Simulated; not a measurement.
# A computed series for hypothetical P4_2/mnm WTe2: pressure series

Base system: WTe₂ (space group P4_2/mnm, No. 136; a = 6.5963 Å, c = 3.5772 Å; a hypothetical phase, not in the database extracts checked).

Cell and atoms are relaxed at each pressure.

Calculations: PBEsol (PAW; 420 eV plane waves; spin-orbit coupling left out).

Notes on the quantities. enthalpy: H = E + PV relative to the base's energy.

| case | lattice parameter a | c/a ratio | enthalpy |
|---|---|---|---|
| base | 6.596 Å | 0.542 | – |
| pressure −2 GPa | 6.623 Å | 0.548 | -0.33 eV/atom |
| pressure −1 GPa | 6.610 Å | 0.545 | -0.16 eV/atom |
| pressure 1.8 GPa | 6.575 Å | 0.537 | +0.29 eV/atom |
| pressure 4.2 GPa | 6.551 Å | 0.531 | +0.67 eV/atom |
| pressure 9 GPa | 6.504 Å | 0.521 | +1.40 eV/atom |
| pressure 18 GPa | 6.429 Å | 0.509 | +2.70 eV/atom |
| pressure 30 GPa | 6.338 Å | 0.500 | +4.33 eV/atom |
| pressure 45 GPa | 6.240 Å | 0.493 | +6.26 eV/atom |
| pressure 60 GPa | 6.159 Å | 0.489 | +8.08 eV/atom |

Load acts through the strain it causes; cell and atoms are relaxed under it. No phonon test of stability was made. No other phases were tried under pressure. All final runs are without spin polarisation. This hypothetical rutile-type phase, unlike the known layered semimetal WTe2, has a high density of states at the Fermi level and may be magnetic at this level of theory.
